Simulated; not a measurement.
An input (PBEsol, no spin-orbit coupling):

Input:
```yaml
crystal:
  lattice:
    - [2.9836137513, 0, 0]
    - [0, 2.9836137513, 0]
    - [0, 0, 21.329200548]
  atoms:
    - { symbol: Ga, position: [0.25, -0.25, 0.3516306194] }
    - { symbol: N, position: [0.75, 0.25, 0.3516306194] }
    - { symbol: Ga, position: [0.75, -0.75, 0.4505435398] }
    - { symbol: N, position: [1.25, -0.25, 0.4505435398] }
    - { symbol: Ga, position: [1.25, -1.25, 0.5494564602] }
    - { symbol: N, position: [1.75, -0.75, 0.5494564602] }
    - { symbol: Ga, position: [1.75, -1.75, 0.6483693806] }
    - { symbol: N, position: [2.25, -1.25, 0.6483693806] }
basis: { ecutwfc: 420, ecutrho_ratio: 4, xc_grid: 2, fft_grid_basis: typed }
kpoints: { mp_grid: { grid: [11, 11, 1] } }
hamiltonian:
  xc: pbesol
  dispersion: none
  pseudopotentials: { kind: paw }
scf: { occupations: { method: fermi_dirac, width: 0.05 }, convergence: { dr2_threshold: 0.0000000008 } }
relax: { f_tol: 0.01, max_steps: 50 }
output: { forces: true, stress: true }
checkpoint: { write: state.ck, write_every: 1000 }
```

Q: Which symmetry and how many k-points will the program report, and about how many plane waves at Γ?

A: Space group P4/nmm (ITA 129) with 16 operations, k-points 21 of 121, and 3579 plane waves at Γ.

No phonon test of stability was made. The cell was made from GaN in the rock salt structure (space group Fm-3m, No. 225) by this change: a free-standing slab of 4 layers (8 atoms, 2 a layer) is cut normal to the z axis, with 15 Å of vacuum and the in-plane cell held at bulk. This is not the structure that GaN has at room temperature and ambient pressure.
